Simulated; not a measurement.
Consider a 16-atom supercell of Be in the hcp (Mg type) structure (space group P6_3/mmc, No. 194; a = 2.265 Å, c = 3.561 Å) at its relaxed geometry.

Calculations: PBE, PAW, 420 eV (spin-orbit coupling left out).

One neutral defect a cell, atoms relaxed at fixed cell.

One change was made to it. Results:

The largest displacement of a host atom from its site in the perfect cell is 1.44 Å; the pressure goes from zero to 34.8 GPa.

Problem. Which of these changes matches the shifts?
A) Ca on a Be site
B) Be interstitial (started 1.58 Å from the nearest host atom)
C) Be vacancy
D) Sr on a Be site

Solution. D, Sr on a Be site. For comparison, the largest displacement of a host atom from its site in the perfect cell in the other runs: Be interstitial (started 1.58 Å from the nearest host atom) gives 1.04 Å; Be vacancy gives 0.04 Å; Ca on a Be site gives 0.61 Å.

The cell is small, so the values are those of an ordered compound at a high defect concentration; dilute-limit values will differ.
